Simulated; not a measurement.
Here is the system:

```yaml
crystal:
  lattice:
    - [0.00000, 3.05511, 3.05511]
    - [3.05511, 0.00000, 3.05511]
    - [3.05511, 3.05511, 0.00000]
  atoms:
    - { symbol: Cr, position: [0.75000, 0.75000, 0.75000] }
    - { symbol: Hg, position: [0.00000, 0.00000, 0.00000] }
```

Spin-polarised, with starting moments of sign Cr+ Hg0.

Calculations: PBEsol/PAW, no spin-orbit coupling, earlier PAW set. Settings: 13×13×13 k-points, 0.05 eV Fermi–Dirac smearing.

Q: What space group does the calculation give?

A: F-43m (No. 216).

Q: Predict the band gap.

A: Zero.

Q: What is the computed largest site moment?

A: 3.76 μB.

The magnetic state is the one reached from the starting moments; the real material's order can differ, and small cells can't hold many antiferromagnetic ones. Whether these cells are dynamically stable was not tested. The cell was made from HgTe by this change: Te → Cr; the result is a hypothetical phase, not in the database extracts checked.
